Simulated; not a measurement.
Subject: the energy of the reaction as written. Reaction: cell B + HCl (gas) → cell A + H2 (gas). The sign is products less reactants.

Cell A: a slab of composition Si49H17Cl3 built on Si (diamond, Fd-3m) (100), with 40 atoms on that crystal's sites, 69 atoms, rectangular cell of 7.67 × 15.33 Å (117.6 Å²), symmetry P1 within 0.02 Å, 12.9 Å thick under 16 Å of vacuum, in-plane vectors held at the crystal's; planes from bottom to top: H8 | Si8H8 | Si8 × 4 | Si4 × 2 | Cl | SiCl2 | H, its two faces unlike (dipole correction applied); foreign atoms: four times H bound to 1 Si at 1.51 Å; 12 times H bound to 1 Si at 1.50 Å; two times Cl bound to 1 Si at 2.04 Å; Cl bound to 1 Si at 2.07 Å; H bound to 1 Si at 1.48 Å; spin state with PBE: run without spin, k-point mesh 3×2×1.
```xyz
69
Lattice="7.6671 0.0000 0.0000 0.0000 15.3342 0.0000 0.0000 0.0000 28.8607" Properties=species:S:1:pos:R:3 pbc="T T T"
Si     0.0054    -0.0327     8.9371
Si     0.0037     3.8889     8.9164
Si     0.0051     7.6411     8.9371
Si     0.0012    11.5550     8.9235
Si     3.8232    -0.0307     8.9364
Si     3.8307     3.8874     8.9136
Si     3.8260     7.6433     8.9367
Si     3.8267    11.5541     8.9208
Si     1.9149    -0.4595    10.2050
Si     1.9181     3.4945    10.1898
Si     1.9160     7.2110    10.2012
Si     1.9147    11.1643    10.1993
Si     5.7476    -0.3992    10.1995
Si     5.7498     3.5629    10.2022
Si     5.7488     7.2709    10.2011
Si     5.7466    11.2331    10.2085
Si     1.9210     1.5233    11.4292
Si     1.9157     5.3493    11.6636
Si     1.9148     9.1904    11.4337
Si     1.9134    13.0171    11.6759
Si     5.7518     1.5865    11.4248
Si     5.7486     5.4274    11.6720
Si     5.7481     9.2575    11.4301
Si     5.7461    13.0966    11.6789
Si     0.0010     1.6098    12.7406
Si     0.0022     5.4358    13.0606
Si    -0.0024     9.2780    12.7505
Si    -0.0029    13.1102    13.0722
Si     3.8387     1.6080    12.7459
Si     3.8288     5.4354    13.0625
Si     3.8317     9.2774    12.7510
Si     3.8280    13.1108    13.0746
Si     0.1112    -0.1878    14.2909
Si    -0.1171     3.4071    14.2776
Si     0.1177     7.4659    14.2869
Si    -0.1236    11.0806    14.2985
Si     3.7000    -0.1912    14.3019
Si     3.9559     3.4078    14.2826
Si     3.7105     7.4655    14.2884
Si     3.9512    11.0800    14.2988
Si     1.9032     0.2957    15.7915
Si     1.9188     2.5577    15.0677
Si     1.9134     7.9686    15.7656
Si     1.9138    10.2039    15.0412
Si     5.7393     0.6797    15.0393
Si     5.7538     2.9163    15.7608
Si     5.7476     8.3332    15.0365
Si     5.7477    10.5619    15.7721
H      0.0309     1.4730     8.8712
H     -0.0055    14.8496     7.5102
H      0.0400     5.3704     8.6800
H     -0.0217     3.2821     7.5494
H      0.0351     9.1462     8.8690
H     -0.0090     7.1862     7.5114
H      0.0391    13.0360     8.6870
H     -0.0213    10.9473     7.5569
H      3.7995     1.4748     8.8687
H      3.8384    14.8518     7.5095
H      3.7961     5.3683     8.6744
H      3.8571     3.2751     7.5492
H      3.7995     9.1484     8.8718
H      3.8419     7.1931     7.5095
H      3.7915    13.0348     8.6822
H      3.8519    10.9441     7.5553
Si     1.9395     2.9948    19.1265
Cl     0.2441     1.8717    19.0137
Cl     1.9380     4.3741    17.5896
Cl     3.6081     1.8344    18.9789
H      1.9592     3.7415    20.4016
```

Cell B: a slab of composition Si49H18Cl2 built on Si (diamond, Fd-3m) (100), with 40 atoms on that crystal's sites, 69 atoms, rectangular cell of 7.67 × 15.33 Å (117.6 Å²), symmetry P1 within 0.02 Å, 13.3 Å thick under 16 Å of vacuum, in-plane vectors held at the crystal's; planes from bottom to top: H8 | Si8H8 | Si8 × 4 | Si4 × 2 | Cl2 | SiH | H; foreign atoms: 12 times H bound to 1 Si at 1.50 Å; four times H bound to 1 Si at 1.51 Å; two times Cl bound to 1 Si at 2.06 Å; two times H bound to 1 Si at 1.48 Å; spin state with PBE: run without spin, k-point mesh 3×2×1.
```
CELL_PARAMETERS angstrom
      7.66708     0.00000     0.00000
      0.00000    15.33416     0.00000
      0.00000     0.00000    28.98123
ATOMIC_POSITIONS crystal
  Si 0.99602 0.98716 0.30847
  Si 0.00110 0.24231 0.30930
  Si 0.00195 0.48726 0.30828
  Si 0.99721 0.74248 0.30921
  Si 0.50178 0.98687 0.30814
  Si 0.49836 0.24245 0.30897
  Si 0.49844 0.48733 0.30805
  Si 0.50077 0.74231 0.30905
  Si 0.24940 0.00989 0.35139
  Si 0.25014 0.26848 0.35335
  Si 0.25054 0.51108 0.35300
  Si 0.24926 0.76871 0.35200
  Si 0.74835 0.01089 0.35364
  Si 0.74931 0.26833 0.35226
  Si 0.74988 0.51025 0.35171
  Si 0.74871 0.76840 0.35353
  Si 0.24948 0.13750 0.39454
  Si 0.25052 0.38986 0.40394
  Si 0.25008 0.64036 0.39510
  Si 0.24918 0.88941 0.40247
  Si 0.74797 0.14033 0.39568
  Si 0.74983 0.38934 0.40249
  Si 0.74952 0.63779 0.39501
  Si 0.74858 0.88933 0.40438
  Si 0.00023 0.13503 0.44020
  Si 0.99856 0.38660 0.45110
  Si 0.99972 0.63553 0.44039
  Si 0.00126 0.88627 0.45137
  Si 0.49711 0.13524 0.44097
  Si 0.50215 0.38655 0.45150
  Si 0.49990 0.63562 0.44067
  Si 0.49624 0.88640 0.45172
  Si 0.01475 0.01815 0.49377
  Si 0.98911 0.25367 0.49256
  Si 0.98397 0.51824 0.49375
  Si 0.01476 0.75361 0.49330
  Si 0.47962 0.01785 0.49467
  Si 0.51622 0.25430 0.49379
  Si 0.51727 0.51820 0.49417
  Si 0.48183 0.75381 0.49378
  Si 0.24643 0.05117 0.54603
  Si 0.25232 0.19817 0.52095
  Si 0.25042 0.57448 0.51944
  Si 0.24787 0.71998 0.54458
  Si 0.74759 0.07403 0.51928
  Si 0.75382 0.22023 0.54273
  Si 0.75099 0.55259 0.54498
  Si 0.74844 0.69790 0.51935
  H  0.99136 0.02683 0.26134
  H  0.99283 0.89054 0.30031
  H  0.00345 0.27161 0.26006
  H  0.00212 0.14414 0.30713
  H  0.00512 0.52707 0.26118
  H  0.00427 0.39066 0.30009
  H  0.99372 0.77228 0.26006
  H  0.99689 0.64429 0.30679
  H  0.50589 0.02676 0.26107
  H  0.50413 0.89031 0.29989
  H  0.49593 0.27218 0.25979
  H  0.49821 0.14431 0.30659
  H  0.49618 0.52719 0.26097
  H  0.49672 0.39074 0.29984
  H  0.50407 0.77205 0.25988
  H  0.50023 0.64412 0.30667
  Si 0.25463 0.16909 0.66880
  Cl 0.48966 0.20531 0.64034
  Cl 0.05460 0.23274 0.63532
  H  0.25226 0.19715 0.71777
  H  0.23078 0.07390 0.66284
```

Reference: an isolated H2 molecule (singlet) in a box of 11 × 11 × 13 Å.

Reference: an isolated HCl molecule (singlet) in a box of 11 × 11 × 13 Å.

Computed with an electronic-structure code (plane waves, PAW), the program's default PAW set, cutoff 420 eV, 500 eV for r2SCAN. The structures are at rest with PBE+D3(BJ), within the held lattices; other levels are single points on them. HSE06 runs on coarser k-point meshes, mended by the PBE difference between the two meshes. Neutral cells; Fermi-Dirac smearing of at most 0.05 eV in the solids, energies taken to zero width. The lattices are those relaxed with PBE+D3(BJ) or held as stated, so at other levels the solids can be strained, which adds to the spread. Larger cells are relaxed from a start prepared with the learned potential CHGNet, on a coarser mesh till forces fall under 0.03 eV/Å, which some starts already meet. A dispersion term (D3(BJ), or D4 for r2SCAN) was computed beside these levels and is taken off wherever the name lacks it. No zero-point or thermal terms. The structures are the rest points that the relaxations reached, not proven lowest. No correction for cell size.

### Question
Give the value at the level r2SCAN+D4.

### Answer
-0.95 eV, for cell B + HCl (gas) → cell A + H2 (gas).

### Question
What do the other levels give, and how wide is the spread?

### Answer
```json
[
 {"Method": "PBE", "value (eV)": "-0.75", "less r2SCAN+D4": "0.20"},
 {"Method": "r2SCAN", "value (eV)": "-0.89", "less r2SCAN+D4": "0.06"},
 {"Method": "HSE06", "value (eV)": "-0.76", "less r2SCAN+D4": "0.19"}
]
```

The levels shown span 0.20 eV, from r2SCAN+D4 (-0.95) to PBE (-0.75).

The program is a first-principles code.
